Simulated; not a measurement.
## Convergence series on a (001) slab of BP (cut from a parent of space group no. 216; 12 atoms in the cell)

```
BP
1.0
    3.20471     0.00000     0.00000
   -3.20471     3.20471     0.00000
    0.00000     0.00000    26.46330
B P
6 6
Cartesian
 -0.02573  -0.07402  10.31423
  1.51400   1.56789   8.15003
  0.09926   0.03434  14.92443
  1.71665   1.55280  12.50372
  0.04144   0.05592  19.49520
  1.59273   1.64695  17.18011
 -0.14443   1.54365   9.33257
  1.61430  -0.00751   6.96882
  0.04828   1.71610  13.84586
  1.46601  -0.03922  11.58600
 -0.00370   1.64377  18.43936
  1.69530  -0.02655  16.03951
```

Computed with PBE, PAW files (plane waves).

The starting cell comes from a database of computed structures (which also holds hypothetical and non-ambient phases and stackings), without a prior relaxation at this level. The slab is cut from that crystal, and its faces are unrelaxed. Its atoms were displaced at random. Spin polarisation is off, though cut faces can carry moments; the slab shows no gap. The two faces of this cut differ, and no dipole correction was used. In the base run, forces exceed 1 eV/Å.

Held fixed: kpoints.mp_grid.grid = 12 8 1; hamiltonian.xc = pbe; hamiltonian.pseudopotentials = {kind: paw} (the program's default PAW files); scf.occupations.method = fermi_dirac; scf.occupations.width = 0.1 eV.

ΔF is the free energy per atom less that of the last row (840 eV).

| basis.ecutwfc | ΔF (meV/atom) | largest force (eV/Å) | plane waves |
|---|---|---|---|
| 170 eV | 814.4 | 4.094 | 1397 |
| 210 eV | 313.5 | 4.013 | 1915 |
| 250 eV | 116.6 | 3.848 | 2389 |
| 295 eV | 35.6 | 3.801 | 3191 |
| 335 eV | 10.8 | 3.804 | 3763 |
| 380 eV | 2.4 | 3.809 | 4509 |
| 420 eV | 0.62 | 3.810 | 5321 |
| 485 eV | 0.20 | 3.811 | 6579 |
| 545 eV | 0.12 | 3.810 | 7829 |
| 630 eV | 0.06 | 3.810 | 9845 |
| 735 eV | 0.03 | 3.810 | 12205 |
| 840 eV | 0.00 | 3.810 | 15045 |

Energy within 1 meV/atom of the last row: from basis.ecutwfc = 420 eV on; the one before it is off by 2.4 meV/atom.

Keys are those of the program.
